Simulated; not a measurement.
**Carrier properties of ZnTe under load (space group Imm2)**

```
ZnTe
1.0
    0.02422     3.05661     3.00663
    3.05661     0.02422     3.00663
    3.08084     3.08084     0.00000
Zn Te
1 1
Direct
  0.49866   0.49866   0.50134
  0.25134   0.25134   0.24866
```

These are PBEsol with spin-orbit coupling, rigid bands (plane waves, PAW) values and carry that method's errors. Condition of this run: uniaxial stress along [110] of -1 GPa (compression positive) (the target of the relaxation). How the cell was made: cell and atoms relaxed with PBEsol, then loaded as said.

```
Item                                                                                                                                                              Result
---------------------------------------------------------------------------------------------------------------------------------------  -------------------------------
band gap                                                                                                                                                         0.88 eV
electron conductivity mass (300 K, dilute)                                                                                                                      0.085 mₑ
hole conductivity mass (300 K, dilute)                                                                                                   0.41 (x), 0.41 (y), 0.39 (z) mₑ
effective density of states N_c (300 K)                                                                                                                      5.8e17 cm⁻³
effective density of states N_v (300 K)                                                                                                                      6.0e18 cm⁻³
density-of-states mass, electrons                                                                                                                               0.081 mₑ
density-of-states mass, holes                                                                                                                                    0.38 mₑ
Seebeck coefficient, n-type 1e19 cm⁻³, 300 K                                                                                                                    -56 μV/K
Seebeck coefficient, p-type 1e19 cm⁻³, 300 K                                                                                                                    227 μV/K
best p-type power factor at 300 K for τ = 10 fs (best axis; densities from 1e16 to 1e21 cm⁻³ tried, whether or not they can be reached)      5.1 μW/(cm·K²) at 1e20 cm⁻³
```

Rigid bands; masses and Seebeck coefficients take one relaxation time τ for all states and one kind of carrier; polarons and phonon drag are left out.
